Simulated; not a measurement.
CuCl (F-43m): ε∞ = 5.624, static ε₀ = 7.350, effective LO energy 26.9 meV, electron mass 0.292 mₑ (band masses from r2SCAN, rigid bands, cell and atoms relaxed with PBEsol; dielectric constants and zone-centre modes from LDA on its own relaxed cell).

### Question
Work out the Fröhlich coupling α = (1/ε∞ − 1/ε₀) √(m Ry/ħω_LO) and what it means for transport at 300 K.

### Answer
1/ε∞ − 1/ε₀ = 0.0417 and √(m × 13.606 eV/ħω) = 12.2, so α = 0.507; in weak coupling the polaron mass is about m(1 + α/6). By the iterated Boltzmann equation for weak coupling, the polar-phonon-limited mobility is 280 cm²/(V·s) at 300 K (510 at 200 K, 210 at 400 K).

Model: isotropic Fröhlich coupling of one parabolic band to one effective longitudinal optical (LO) phonon, from the dielectric constants and phonon modes at the zone centre, chosen so that α equals the sum over the polar modes. Acoustic, nonpolar, intervalley and impurity scattering are left out, and they lower the mobility further; with several valleys or bands the averaged mass is a rough stand-in. Semilocal functionals tend to overestimate ε∞, which makes α low and the mobility high.
